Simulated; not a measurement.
**ZnAu, response to strain**

Take ZnAu in the CsCl type structure (space group Pm-3m, No. 221; a = 3.187 Å; relaxed with 0.1 eV smearing) as the base. Axes: x, y, z lie along the cube axes.

Strains are applied to the cell and any free atomic positions relax; under biaxial strain the out-of-plane vector relaxes too.

Level of theory: PBE (plane waves to 420 eV, PAW, no spin-orbit coupling).

Notes on the quantities. energy relative to the base: free energy F; in-plane stress: mean in-plane stress (compression positive).

```json
[
 {"case": "base", "energy relative to the base": "0 meV/atom", "ratio −ε⊥/ε∥": "–", "in-plane stress": "–"},
 {"case": "biaxial strain −2.50 %, plane normal [111], relaxed out of plane", "energy relative to the base": "+11 meV/atom", "ratio −ε⊥/ε∥": "1.21", "in-plane stress": "+4.5 GPa"},
 {"case": "biaxial strain −2.08 %, plane normal [111], relaxed out of plane", "energy relative to the base": "+7.9 meV/atom", "ratio −ε⊥/ε∥": "1.16", "in-plane stress": "+3.8 GPa"},
 {"case": "biaxial strain −1.67 %, plane normal [111], relaxed out of plane", "energy relative to the base": "+5.1 meV/atom", "ratio −ε⊥/ε∥": "1.12", "in-plane stress": "+3.0 GPa"},
 {"case": "biaxial strain −0.83 %, plane normal [111], relaxed out of plane", "energy relative to the base": "+1.3 meV/atom", "ratio −ε⊥/ε∥": "1.04", "in-plane stress": "+1.5 GPa"},
 {"case": "biaxial strain −0.42 %, plane normal [111], relaxed out of plane", "energy relative to the base": "+0.3 meV/atom", "ratio −ε⊥/ε∥": "–", "in-plane stress": "+0.8 GPa"},
 {"case": "biaxial strain +0.42 %, plane normal [111], relaxed out of plane", "energy relative to the base": "+0.3 meV/atom", "ratio −ε⊥/ε∥": "–", "in-plane stress": "-0.8 GPa"},
 {"case": "biaxial strain +1.25 %, plane normal [111], relaxed out of plane", "energy relative to the base": "+2.8 meV/atom", "ratio −ε⊥/ε∥": "0.88", "in-plane stress": "-2.2 GPa"},
 {"case": "biaxial strain +1.67 %, plane normal [111], relaxed out of plane", "energy relative to the base": "+5.0 meV/atom", "ratio −ε⊥/ε∥": "0.86", "in-plane stress": "-2.9 GPa"},
 {"case": "biaxial strain +2.08 %, plane normal [111], relaxed out of plane", "energy relative to the base": "+7.7 meV/atom", "ratio −ε⊥/ε∥": "0.83", "in-plane stress": "-3.5 GPa"}
]
```

Stability against distortions was not tested.

The program is a code for electronic structure.
